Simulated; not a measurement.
Start from GaCuSe₂ in the chalcopyrite structure (space group I-42d, No. 122; a = 5.672 Å, c = 11.263 Å).

Levels (PAW, earlier PAW set): PBE (420 eV, without spin-orbit coupling); r2SCAN (500 eV, no SOC).

The geometry is relaxed with PBE.

- PBE pressure: 0.0 GPa
- PBE band gap: zero

Task: How does going to r2SCAN change the pressure and band gap?

Result: The pressure goes from zero to -2.5 GPa; the band gap becomes 0.36 eV (PBE: zero).

Single points use the geometry relaxed with PBE. Their cutoffs differ, which shifts pressures a little. No phonon test of stability was made. All final runs are without spin polarisation. The zero or small gap of GaCuSe2 can change with the level of theory.
